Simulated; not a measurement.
Start from CsPbBr$_{3}$ in the cubic perovskite structure (space group Pm-3m, No. 221).

```xyz
5
Lattice="5.8721 0.0000 0.0000 0.0000 5.8721 0.0000 0.0000 0.0000 5.8721" Properties=species:S:1:pos:R:3 pbc="T T T"
Cs     0.0000     0.0000     0.0000
Pb     2.9360     2.9360     2.9360
Br     0.0000     2.9360     2.9360
Br     2.9360     2.9360     0.0000
Br     2.9360     0.0000     2.9360
```

Levels (PAW): PBEsol (420 eV, no SOC); HSE06 (420 eV, no spin-orbit coupling).

Its gap is 1.43 eV with PBEsol and 2.11 eV with HSE06.

Now apply this change: a hydrostatic pressure of 4.2 GPa.

With PBEsol the gap becomes 0.73 eV.

Q: If the HSE06 correction stayed the same, what would the HSE06 gap be, and what does the HSE06 run give?

A: A rigid correction of +0.68 eV gives 1.41 eV. The HSE06 run gives 1.32 eV, so the correction itself changes by -0.09 eV.

Single points use the geometry relaxed with PBEsol. HSE06 was sampled on its mesh, a few special points and the semilocal edge points, so its gap is an upper bound. With Pb present, leaving out spin-orbit coupling can change the band edges. Load acts through the strain it causes; cell and atoms are relaxed under it. Stability against distortions was not tested. Many cubic perovskites are stable only at high temperature; tilts and polar distortions were not tested. This is not the structure that CsPbBr3 has at room temperature and ambient pressure.
